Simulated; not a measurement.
## Point defect Li_B in zinc-blende BAs

Level of theory: PBE, PAW (plane waves to 420 eV). A supercell of 64 sites (2×2×2 repeats of a cell of 8 atoms) was used; the energies come from a 2×2×2 shifted sampling of its zone. Site at the start: the B site. Charged cells carry a point-charge image correction with potential alignment at far atoms. Dielectric constants: PBE linear response of the host. Host gap at this level: 1.20 eV. These values are not converged in cell size to better than tenths of an eV. PBE underestimates the host's gap, which shifts levels and can delocalise carriers. Spin–orbit coupling is left out. Each charge was run from one starting moment only: 0 μB at charges 0 and −2, 1 μB at +1 and −1. Higher spins weren't tried, so a triplet could lie lower at charge 0, where two electrons are missing.

Charges with a result: +1, 0, −1, −2. Others weren't obtained, and one of them could lie lower, also by skipping a charge.

```tsv
charge	moment (μB)	largest move off a lattice site (Å)	image correction with alignment (eV)
+1*	1.0	0.19	–
0†	not spin-polarised	0.16	0.00
−1†	1.0	0.14	0.26
−2	not spin-polarised	0.10	0.83
```

* At this level the carrier isn't localised at the defect: at charge +1 holes occupy the valence band. Such a state is shallow or no state of the defect, and this cell gives it no level.

† Not settled in this cell, so no level is given: charge 0: a level filled in part, carriers not clearly localised; charge −1: carriers not clearly localised.

Flagged in the runs: a doubtful potential alignment.
